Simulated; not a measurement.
The reference is CdSe in the zinc blende structure (space group F-43m, No. 216; a = 6.133 Å).

Level of theory: DFT with r2SCAN, PAW potentials and a 500 eV plane-wave cutoff, no SOC, earlier PAW set.

For the base:

The electron mass comes out as 0.093 mₑ (at Γ) and the gap character comes out as direct at Γ. The hole mass comes out as 0.098, 0.70, 0.70 mₑ (at Γ).

One thing is altered: the cell is scaled by 0.9939 in all directions; the atoms relax in the strained cell.

Problem. What happens to the electron mass, gap character, energy relative to the base and hole mass?

Solution. The electron mass (principal values) changes from 0.093 mₑ (at Γ) to 0.095 mₑ (at Γ); the gap character is still direct at Γ; the energy rises by 1.6 meV/atom; the hole mass (degenerate bands, along [100]) goes from 0.098, 0.70, 0.70 mₑ (at Γ) to 0.100, 0.68, 0.68 mₑ (at Γ).

Effective masses come from finite differences of ±0.01 Å⁻¹. One number stands for values within 4 % of each other. No phonon test of stability was made.
